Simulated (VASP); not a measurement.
SrTe: energy against strain

SrTe (rock salt, Fm-3m, 36.176 Å³/atom and stress up to 0.01 GPa in the relaxed cell, cube axes along x, y and z) under a strain ε along a cube axis (axis z), the other axes held. PBEsol in VASP (plane waves, PAW), 480 eV, 8×8×8 Γ-centred mesh, Gaussian smearing 0.05 eV; ions are relaxed, or left where forces stay under 0.02 eV/Å, within the symmetry of each cell.

Here s stands for strain and y for E less E0.

| strain (%) | E less E0 (meV/atom) |
|---|---|
| -3.00 | ? |
| -1.50 | 2.40 |
| -1.00 | 1.06 |
| -0.50 | 0.27 |
| 0.00 | 0.00 |
| 0.50 | 0.22 |
| 1.00 | 0.89 |
| 1.50 | 1.99 |

Problem. Using a parabola, estimate the missing y at s = -3.00 from the other rows, showing the fit.

Solution. Least squares gives y = 0.000 - 0.1157·s + 0.9752·s². Residuals (row less fit): 0.032, -0.031, -0.032, 0.000, 0.034, 0.031, -0.031; standard error 0.039 (degrees of freedom: 4). Twice the quadratic coefficient over the volume, 2 × 0.9752 meV × 10⁴ × 0.1602 / 36.176 Å³, is the elastic constant C11 = 86 ± 2 GPa (± standard error of the fit, which holds the terms cut off). At the withheld row, y = 0.000 - 0.1157 × (-3.0) + 0.9752 × (-3.0)² = 9.124 meV/atom. The calculation gives 10.11 meV/atom, 0.986 meV/atom above the prediction (9.8 % of the range of y in the table). The row lies outside the fitted rows, so this is an extrapolation. From the scatter of the fitted rows alone, a prediction at this place has a standard error of 0.148 meV/atom, so the miss is 6.7 times that.

A polynomial of degree 3 through the 12 other runs of the series gives 10.07 there, so most of the miss is curvature that the fit leaves out. Spin-orbit coupling is left out, which can shift these values for the heavy elements here. Rows are the converged runs of the series near zero and its far end, less any whose ions stayed unrelaxed beside relaxed ones; series whose fitted rows scatter by over a few per cent of the range, as at a crossing or softening among them, aren't shown in this form. Most that stay on the fit to the last digits aren't either.
